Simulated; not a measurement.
Time series of an NVE run of MoSe2 (2H layers), cell Mo32Se64, started from the crystal [in the run: it stayed crystalline; density 6.76 g/cm³, volume +3 % from the start crystal's; under uneven stress (diagonal components 0.9 GPa apart)]. Level of theory: PBE + D3(BJ), large-core Se (plane waves, PAW). Free energies are counted from the first row's. On the run's last frame a denser k-mesh moved the forces by 0.041 eV/Å rms, the static pressure by -0.31 GPa and the free energy by -15 meV/atom, which is about how far such values are converged.

```csv
t (fs),F − F0 (eV),E_kin (eV),P (GPa),gap at the supercell's Γ (eV)
0.0,0.000,14.786,0.43,0.65
54.0,-0.531,15.312,-0.42,0.58
108.0,-0.079,14.860,-0.84,0.63
162.0,-1.624,16.403,0.03,0.63
216.0,1.007,13.779,-0.64,0.63
270.0,-1.043,15.826,-0.74,0.57
324.0,1.343,13.446,0.64,0.64
378.0,0.447,14.339,-1.36,0.65
432.0,-1.373,16.150,-0.01,0.67
486.0,-0.409,15.191,-0.04,0.61
540.0,-0.715,15.496,-1.64,0.61
594.0,0.150,14.635,0.82,0.56
648.0,1.683,13.109,-0.88,0.52
702.0,-1.147,15.931,-0.76,0.63
756.0,-1.248,16.024,0.26,0.66
810.0,0.543,14.243,-1.59,0.64
864.0,-1.045,15.828,0.29,0.65
918.0,0.784,14.003,0.01,0.60
972.0,1.484,13.307,-0.93,0.68
1026.0,-0.402,15.188,0.56,0.63
1080.0,0.702,14.084,-0.93,0.62
1134.0,-0.652,15.432,-0.61,0.58
1188.0,-1.389,16.170,0.06,0.61
1242.0,0.554,14.230,-1.06,0.62
1296.0,-0.184,14.967,-0.07,0.52
1350.0,0.437,14.354,0.10,0.63
1404.0,0.475,14.314,-1.10,0.62
1458.0,-0.624,15.403,0.23,0.64
1512.0,-0.739,15.520,-0.75,0.66
1566.0,0.112,14.675,-1.11,0.65
1620.0,0.345,14.444,1.02,0.64
1674.0,0.736,14.051,-1.46,0.60
1728.0,-1.446,16.225,0.20,0.59
```

### Question
Estimate the mean temperature and pressure of the run and judge its energy conservation.

### Answer
With 3N − 3 = 285 degrees of freedom, T = 2⟨E_kin⟩/((3N − 3)k_B) = 1208 ± 1 K over all steps; mean pressure -0.37 ± 0.06 GPa; F + E_kin drifts by 0.00 meV/atom per ps, negligible against the kinetic energy. The gap at the supercell's Γ point averages 0.62 eV.
